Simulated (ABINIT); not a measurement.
## A short convergence ladder for LiCl (Fm-3m, 2 atoms in the cell)

```yaml
crystal:
  lattice:
    - [0.00000, 2.57771, 2.57771]
    - [2.57771, 0.00000, 2.57771]
    - [2.57771, 2.57771, 0.00000]
  atoms:
    - { symbol: Li, position: [0.00000, 0.00000, 0.00000] }
    - { symbol: Cl, position: [0.50000, 0.50000, 0.50000] }
```

Base method: PBEsol, norm-conserving pseudopotentials (PseudoDojo nc-sr-04 PBEsol standard) (plane waves; ABINIT).

Base settings: pseudos = [Li.upf, Cl.upf]; ecut = 37 Ha; occopt = 3; tsmear = 0.05 eV; ngkpt = 7 7 7; nshiftk = 1; shiftk = 0 0 0; potentials = PseudoDojo nc-sr-04 PBEsol standard; nband = 10; kptopt = 1.

**The force threshold of a relaxation**

On LiCl (I4mm, 2 atoms in the cell): one atom moved by 0.15 angstrom.

In this ladder: ionmov = 2; ntime = 40.

The mesh stays at the base's, so the ladder's end is converged at best in this setting alone.

Only quantities that move along the ladder and can be compared are tabulated.

```tsv
tolmxf	free energy less the last step's (meV/atom)	largest force left (eV/Å)	geometries computed, with the start	SCF iterations in all
0.00389 Ha/bohr	3.83	0.1127	1	11
0.000972 Ha/bohr	0.25	0.0251	3	30
0.000389 Ha/bohr	0.01	0.0054	4	40
1.94e-05 Ha/bohr	0.00	0.0001	5	49
```

At the loosest threshold the starting force already passes, so the atoms never move and the displaced start is returned as relaxed.

Coarsest tolmxf that holds the largest force left within 0.02 eV/Å of the last step, with all finer ones: 0.000389 Ha/bohr; the step before is off by 0.025 eV/Å.

Coarsest tolmxf that holds the free energy within 0.2 meV/atom of the last step, with all finer ones: 0.000389 Ha/bohr; the step before is off by 0.25 meV/atom.

On the base run: the starting cell has typed, rounded lattice constants, without a prior relaxation at this level. Its lattice was rescaled by up to half a per cent.
